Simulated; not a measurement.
# MgSe: response to strain

The reference is MgSe in the rock salt structure (space group Fm-3m, No. 225).

MgSe has the cubic space group Fm-3m (No. 225), the rock salt structure, Pearson symbol cF8. Lattice parameters: a = b = c = 5.4724 Å, α = β = γ = 90.00°. Mg on 4a has 6 Se at 2.736 Å (octahedral). Se on 4b is surrounded by 6 Mg at 2.736 Å (octahedral). (Neighbours: up to the widest gap in distance over summed covalent radii, below 1.35, at either atom; cation-cation and far metal-metal contacts left out.)
(The calculation used a cell of 2 atoms; values per cell refer to that cell.)

Strains are applied to the cell and any free atomic positions relax.

Method: r2SCAN (PAW; 500 eV plane waves; scalar-relativistic without spin-orbit coupling).

```json
[
 {"isotropic strain (%)": "-3", "pressure (GPa)": "7.3"},
 {"isotropic strain (%)": "-2.5", "pressure (GPa)": "5.9"},
 {"isotropic strain (%)": "-2", "pressure (GPa)": "4.5"},
 {"isotropic strain (%)": "-1.5", "pressure (GPa)": "3.3"},
 {"isotropic strain (%)": "-1", "pressure (GPa)": "2.1"},
 {"isotropic strain (%)": "-0.5", "pressure (GPa)": "?"},
 {"isotropic strain (%)": "0", "pressure (GPa)": "0.0"}
]
```

### Question
Fit P = P₀ − Bδ + Cδ² with δ = (1 + ε)³ − 1 to the rows shown and predict the withheld row.

### Answer
Least squares on the printed values gives P₀ = 0.0 GPa, B = 63.9 GPa, C = 226 GPa (largest residual 0.0 GPa); this predicts 1.0 GPa, and the run gives 1.0 GPa, in agreement.

Stability against distortions was not tested.
